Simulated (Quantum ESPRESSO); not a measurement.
Quantum ESPRESSO run on Sr3Mg (P6_3/mmc, 8 atoms in the cell): self-consistent single point.

Method of the run: PBEsol, PseudoDojo fully relativistic norm-conserving (PBESOL) pseudopotentials (plane waves; Quantum ESPRESSO). Spin–orbit coupling is off (neither `noncolin` nor `lspinorb` is set), so the code averages the potentials to scalar-relativistic ones.

```yaml
crystal:
  lattice:
    - [7.97093, 0.00000, 0.00000]
    - [-3.98547, 6.90303, 0.00000]
    - [0.00000, 0.00000, 6.47083]
  atoms:
    - { symbol: Sr, position: [0.82897, 0.65794, 0.25000] }
    - { symbol: Sr, position: [0.17103, 0.34206, 0.75000] }
    - { symbol: Sr, position: [0.17103, 0.82897, 0.75000] }
    - { symbol: Sr, position: [0.82897, 0.17103, 0.25000] }
    - { symbol: Sr, position: [0.34206, 0.17103, 0.25000] }
    - { symbol: Sr, position: [0.65794, 0.82897, 0.75000] }
    - { symbol: Mg, position: [0.33333, 0.66667, 0.25000] }
    - { symbol: Mg, position: [0.66667, 0.33333, 0.75000] }
```

Reference input (self-consistent single point, DFT, PBEsol, plane waves, GBRV 1.5 ultrasoft (PBESOL) pseudopotentials): ecutwfc = 40 Ry; ecutrho = 200 Ry; occupations = smearing; smearing = fd; degauss = 0.0099958 Ry; potentials = {Sr: sr_pbesol_v1.uspp.F.UPF, Mg: mg_pbesol_v1.4.uspp.F.UPF}; K_POINTS = automatic 3 3 3 0 0 0; conv_thr = 1e-09 Ry. This run's input differs from it in these lines:

```diff
@@ -12,4 +12,3 @@
    ntyp = 2
-   ecutwfc = 40
-   ecutrho = 200
+   ecutwfc = 85
    occupations = 'smearing'
@@ -22,4 +21,4 @@
 ATOMIC_SPECIES
-Sr    87.6200  sr_pbesol_v1.uspp.F.UPF
-Mg    24.3050  mg_pbesol_v1.4.uspp.F.UPF
+Sr    87.6200  Sr.upf
+Mg    24.3050  Mg.upf
 ATOMIC_POSITIONS {crystal}
```

The program printed (abridged):

```
     Self-consistent Calculation

     iteration #  1     ecut=    85.00 Ry     beta= 0.70

     Threshold (ethr) on eigenvalues was too large:
     Diagonalizing with lowered threshold

     c_bands:  1 eigenvalues not converged

     total energy              =    -647.64455772 Ry
     estimated scf accuracy    <       0.03534649 Ry

     iteration #  2     ecut=    85.00 Ry     beta= 0.70

     total energy              =    -647.63983654 Ry
     estimated scf accuracy    <       0.09451816 Ry

     iteration #  3     ecut=    85.00 Ry     beta= 0.70

     total energy              =    -647.65627031 Ry
     estimated scf accuracy    <       0.00325146 Ry

   [... 4 blocks of this kind left out ...]

     iteration #  8     ecut=    85.00 Ry     beta= 0.70

     total energy              =    -647.65688738 Ry
     estimated scf accuracy    <          1.6E-09 Ry

     iteration #  9     ecut=    85.00 Ry     beta= 0.70
     End of self-consistent calculation

     the Fermi energy is     5.3582 ev

!    total energy              =    -647.65688738 Ry
     estimated scf accuracy    <          8.0E-11 Ry
     smearing contrib. (-TS)   =      -0.04802023 Ry
     internal energy E=F+TS    =    -647.60886715 Ry

     convergence has been achieved in   9 iterations

     Forces acting on atoms (cartesian axes, Ry/au):

     atom    1 type  1   force =     0.00000000   -0.00053054    0.00000000
     atom    2 type  1   force =     0.00000000    0.00053054   -0.00000000
     atom    3 type  1   force =     0.00045946   -0.00026527   -0.00000000
     atom    4 type  1   force =    -0.00045946    0.00026527    0.00000000
     atom    5 type  1   force =     0.00045946    0.00026527   -0.00000000
   [... lines left out ...]

     Total force =     0.001300     Total SCF correction =     0.000026

          total   stress  (Ry/bohr**3)                   (kbar)     P=       -5.93
  -0.00003796   0.00000000   0.00000000           -5.58        0.00        0.00
   0.00000000  -0.00003796  -0.00000000            0.00       -5.58       -0.00
   0.00000000  -0.00000000  -0.00004503            0.00       -0.00       -6.62

   JOB DONE.
```

The run converged in 9 iterations. Against the reference run the pressure hardly changes (-0.60 to -0.59 GPa) and the largest force stays at 0.014 eV/Å. The full log also holds: “c_bands:  1 eigenvalues not converged”.

The starting cell comes from a database of computed structures (which also holds hypothetical and non-ambient phases and stackings), without a prior relaxation at this level.

Cost on one core of a shared machine: roughly 3 min.
